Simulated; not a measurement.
# One base run on BN (P6_3/mmc, 4 atoms in the cell) and variants with one or two settings moved

```xyz
4
Lattice="2.4586 0.0000 0.0000 -1.2293 2.1292 0.0000 0.0000 0.0000 7.2426" Properties=species:S:1:pos:R:3 pbc="T T T"
B      1.2293     0.7097     5.4319
B      0.0000     1.4195     1.8106
N      0.0000     0.0000     5.4319
N      0.0000     0.0000     1.8106
```

Base run A: HSE06, PAW files made with PBE, self-consistent single point.

Its settings: basis.ecutwfc = 30.9 Ry; kpoints.mp_grid.grid = 9 9 3; hamiltonian.xc = hse06; hamiltonian.pseudopotentials = {kind: paw} (an earlier, softer set of the program's PAW files); scf.occupations.method = fixed.

The cell is layered BN with N above N and each B above the middle of a ring, not the usual stacking of hexagonal BN (B above N), which has the same space group. The starting cell comes from a database of computed structures (which also holds hypothetical and non-ambient phases and stackings), without a prior relaxation at this level. Its lattice was rescaled by a random factor within 2.5 % of one. In the base run, with a pressure of about 11 GPa the cell is away from its equilibrium volume at this level. The program's pressure includes its estimate of the finite-basis (Pulay) stress. Another mesh or the band path of this cell gives a smaller gap, so this value is not converged in the mesh.

ΔF is the free energy per atom less that of run A. A dash stands where there is no value to compare (another energy zero or no entropy term, no result, no spin, no clean gap, or a mesh too coarse for one). Total energies depend on the potentials, the functional and any Hubbard or dispersion term, so they are compared only between runs that share all of them.

```csv
run,change,ΔF (meV/atom),pressure (GPa),gap on the mesh (eV)
A,base,0.00,11.20,5.197
B,hamiltonian.xc: hse06 → pbe [PBE],–,15.70,3.961
C,hamiltonian.xc: hse06 → pbe0 [PBE0],–,11.17,5.942
D,scf.convergence.dr2_threshold: default (1e-07 eV) → 1e-06 eV,0.00,11.20,5.197
E,scf.mixing.preconditioner: default (the program chose none) → kerker_dos,0.00,11.20,5.197
F,scf.mixing.algorithm: default (the program chose MSR1) → anderson; scf.mixing.beta: default → 0.05,0.00,11.20,5.197
```

Run C against A: The pressure hardly changes (11.20 to 11.17 GPa) and the gap on the mesh goes from 5.197 to 5.942 eV.

Run F against A: The free energy stays essentially unchanged (within 1 meV/atom), the pressure stays at 11.20 GPa and the gap on the mesh stays at 5.197 eV.

Run B against A: The pressure goes from 11.20 to 15.70 GPa and the gap on the mesh goes from 5.197 to 3.961 eV.

Keys are those of the program.
